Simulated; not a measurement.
The reference is HfO$_{2}$ (space group P4_2/nmc, No. 137).

```xyz
6
Lattice="3.6044 0.0000 0.0000 0.0000 3.6044 0.0000 0.0000 0.0000 5.2643" Properties=species:S:1:pos:R:3 pbc="T T T"
Hf     0.0000     0.0000     0.0000
Hf     1.8022     1.8022     2.6321
O      0.0000     1.8022     1.0173
O      0.0000     1.8022     3.6494
O      1.8022     0.0000     1.6149
O      1.8022     0.0000     4.2470
```

Cartesian axes are those of the cell as printed.

Computed with PBE/PAW, scalar-relativistic without spin-orbit coupling.

Strains are applied to the cell and any free atomic positions relax.

One change was made to it. Results:

```csv
quantity,base,after
shortest interatomic distance,2.069 Å,2.059 Å
"pressure (mean of the normal stresses, compression positive)",0.00 GPa,0.37 GPa
```

Q: What was done to the base?
A. tensor shear ε_xz = −1.42 %
B. tensor shear ε_xy = −0.89 %
C. isotropic strain −0.29 %

A: A, tensor shear ε_xz = −1.42 %. For comparison, the pressure in the other runs: isotropic strain −0.29 % gives 1.65 GPa; tensor shear ε_xy = −0.89 % gives 0.01 GPa.

Whether these cells are dynamically stable was not tested. This is not the structure that HfO2 has at room temperature and ambient pressure.
